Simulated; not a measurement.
Antifluorite Na2Te, treated with HSE06+SOC (PAW).

Settings: plane-wave cutoff 460 eV, 6×6×6 k mesh, Fermi–Dirac smearing 0.01 eV, PAW data made under PBE.

Cell (measured lattice):

```cif
data_Na2Te
_chemical_formula_sum 'Na2 Te1'
_space_group_name_H-M_alt 'P 1'
_space_group_IT_number 1
_cell_length_a 5.16188
_cell_length_b 5.16188
_cell_length_c 5.16188
_cell_angle_alpha 60.000
_cell_angle_beta 60.000
_cell_angle_gamma 60.000
loop_
_space_group_symop_operation_xyz
  'x, y, z'
loop_
_atom_site_label
_atom_site_type_symbol
_atom_site_fract_x
_atom_site_fract_y
_atom_site_fract_z
_atom_site_occupancy
Na1 Na 0.25000 0.25000 0.25000 1
Na2 Na 0.75000 0.75000 0.75000 1
Te1 Te 0.00000 0.00000 0.00000 1
```

Estimate the band gap that the calculation returns.


- band gap: 2.60 eV (on the SCF k mesh) (direct)

Note: cell and atoms aren't relaxed at this level.

Static lattice: no zero-point or thermal effects.

Cost on a shared machine: about 8 core-minutes (a rough figure).
